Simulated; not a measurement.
Reference: BeSe (P6_3/mmc), PBEsol, rigid bands (plane waves, PAW, scalar-relativistic); axes and stresses refer to this cell.

```xyz
4
Lattice="3.4825 0.0000 0.0000 -1.7412 3.0159 0.0000 0.0000 0.0000 5.4986" Properties=species:S:1:pos:R:3 pbc="T T T"
Be     0.0000     0.0000     0.0000
Be     0.0000     0.0000     2.7493
Se     1.7412     1.0053     4.1240
Se     0.0000     2.0106     1.3747
```

The hole mass along x is 2.5 mₑ and the hole conductivity mass is 0.42 mₑ. The band gap is 0.44 eV.

### Question
Change: spin-orbit coupling switched on. What happens to hole mass along x, hole conductivity mass, band gap?

### Answer
hole mass along x grows to 2.7 mₑ; hole conductivity mass grows to 0.44 mₑ; band gap shrinks to 0.41 eV.

Masses are for dilute carriers at 300 K, harmonic means over directions unless an axis is named. The reference leaves out spin-orbit coupling, which changes these hole masses only slightly.

BeSe (P6_3/mmc) is not the form stable at room temperature and pressure; it is a metastable, high-pressure, high- or low-temperature or hypothetical form.
